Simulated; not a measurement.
Pair distribution function (C-Si) of SiC (zinc blende; 3C polytype), cell Si32C32, with the crystal as the starting point [in the run: it stayed crystalline; mean temperature 2171 K (target 2250 K); density 3.04 g/cm³, volume +6 % from the start crystal's; mean pressure -0.5 GPa against a target of 0; Γ point only, which a denser mesh shifts by 0.0 GPa in pressure and 0.08 eV/Å in forces], from MD at 2171 K. Level of theory: PBE (plane waves, PAW). Volume per atom 10.96 Å³, mean pressure -0.5 GPa.

(r (Å), g(r)): (1.14, 0.00); (1.18, 0.00); (1.22, 0.00); (1.26, 0.00); (1.30, 0.00); (1.34, 0.00); (1.38, 0.00); (1.42, 0.00); (1.46, 0.00); (1.50, 0.00); (1.54, 0.00); (1.58, 0.02); (1.62, 0.08); (1.66, 0.27); (1.70, 0.94); (1.74, 2.08); (1.78, 3.57); (1.82, 5.18); (1.86, 6.03); (1.90, 6.90); (1.94, 6.00); (1.98, 4.95); (2.02, 3.75); (2.06, 2.55); (2.10, 1.78); (2.14, 1.18); (2.18, 0.71); (2.22, 0.43); (2.26, 0.30); (2.30, 0.17); (2.34, 0.06); (2.38, 0.05); (2.42, 0.03); (2.46, 0.02); (2.50, 0.00); (2.54, 0.00); (2.58, 0.00); (2.62, 0.00); (2.66, 0.00); (2.70, 0.00); (2.74, 0.00); (2.78, 0.00); (2.82, 0.00); (2.86, 0.00); (2.90, 0.00); (2.94, 0.00); (2.98, 0.00); (3.02, 0.00); (3.06, 0.01); (3.10, 0.03); (3.14, 0.04); (3.18, 0.07); (3.22, 0.14); (3.26, 0.25); (3.30, 0.38); (3.34, 0.61); (3.38, 0.82); (3.42, 1.22); (3.46, 1.62); (3.50, 2.14); (3.54, 2.56); (3.58, 3.02); (3.62, 3.35); (3.66, 3.44); (3.70, 3.49); (3.74, 3.19); (3.78, 2.94); (3.82, 2.44); (3.86, 2.02); (3.90, 1.59); (3.94, 1.21); (3.98, 0.79); (4.02, 0.54); (4.06, 0.32); (4.10, 0.20); (4.14, 0.10); (4.18, 0.06); (4.22, 0.03); (4.26, 0.02); (4.30, 0.01); (4.34, 0.02); (4.38, 0.05); (4.42, 0.09)

Question: From these data, give where the first shell ends and the number of neighbours in it.

Answer: g is nil from 2.5 to 3.0 Å, so any cut there serves; 4.0 Si round each C and 4.0 C round each Si in the shell, from n = 4πρ∫r²g(r)dr, with ρ the number density of the neighbouring species alone (half that of all atoms).
